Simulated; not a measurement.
# Ba2NaOsO6, element substitutions

The parent structure is Ba2NaOsO6 (space group Fm-3m, No. 225; a cell from a computed database, its experimental status unchecked).

Space group Fm-3m (No. 225); a = 8.2212 Å, b = 8.2212 Å, c = 8.2212 Å, α = 90.00°, β = 90.00°, γ = 90.00°

```csv
atom,site,symmetry,x,y,z
Na,4b,m-3m,0.5000,0.5000,0.5000
Ba,8c,-43m,0.2500,0.2500,0.2500
Os,4a,m-3m,0.0000,0.0000,0.0000
O,24e,4m.m,0.0000,0.0000,0.2284
```
(The calculation used a cell of 10 atoms; values per cell refer to that cell.)

Each row replaces one element on all its sites; cell and atoms are relaxed.

Computed with Kohn–Sham DFT with the PBEsol functional, run with PAW and 420 eV plane waves, no spin-orbit coupling.

```json
[
 {"change": "base", "largest site moment": "not computed (run without spin polarisation)", "lattice parameter a": "8.221 Å"},
 {"change": "Os → Fe", "largest site moment": "2.07 μB", "lattice parameter a": "(withheld)"},
 {"change": "Os → Sb", "largest site moment": "(withheld)", "lattice parameter a": "(withheld)"},
 {"change": "Os → Pt", "largest site moment": "0.54 μB", "lattice parameter a": "(withheld)"}
]
```

Task: Complete the table.

Result: 
- Os → Fe, lattice parameter a: 8.131 Å
- Os → Sb, largest site moment: 0.30 μB
- Os → Sb, lattice parameter a: 8.420 Å
- Os → Pt, lattice parameter a: 8.239 Å

No phonon test of stability was made. As relaxed here, Ba2NaFeO6, Ba2NaSbO6 and Ba2NaPtO6 are hypothetical phases, not in the database extracts checked. No Hubbard U is applied and the magnetic state is the run's own (Ba2NaFeO6, Ba2NaSbO6 and Ba2NaPtO6 each with a net moment); other magnetic orders, which need larger cells, were not tried and can change the gap. Spin-polarised in the final run: Ba2NaFeO6, Ba2NaSbO6 and Ba2NaPtO6; the other runs are not. An odd electron count without spin: Ba2NaOsO6.
